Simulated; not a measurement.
A periodic cell of PbSe (rock salt) whose third vector is tilted, so that it holds one planar fault; atoms relaxed along the normal.

```xyz
12
Lattice="4.3968 0.0000 0.0000 0.0000 4.3968 0.0000 0.7328 0.0000 18.6539" Properties=species:S:1:pos:R:3 pbc="T T T"
Pb     0.0000     0.0000    17.0430
Se     0.0000     0.0000     1.5869
Pb     2.1984     2.1984     1.6109
Se     2.1984     2.1984    17.0669
Pb     0.0000     0.0000     4.6145
Se     0.0000     0.0000     7.7944
Pb     2.1984     2.1984     7.8068
Se     2.1984     2.1984     4.6371
Pb     0.0000     0.0000    10.8471
Se     0.0000     0.0000    14.0168
Pb     2.1984     2.1984    14.0394
Se     2.1984     2.1984    10.8595
```

k-points: Γ-centred 6×6×2 mesh; occupations: Fermi-Dirac, 0.050 eV; spin polarisation not allowed. Scalar-relativistic, no spin-orbit coupling.

Task: By how much is the crystal slipped, and what fault energy does PBE run with an electronic-structure code give against the unslipped cell?

Result: On the {100} plane the upper crystal moved by 2/12 of 1/2<110>, a shift of (0.73, 0.00) Å; the fault energy is 88 mJ/m² at the held height of the stack.
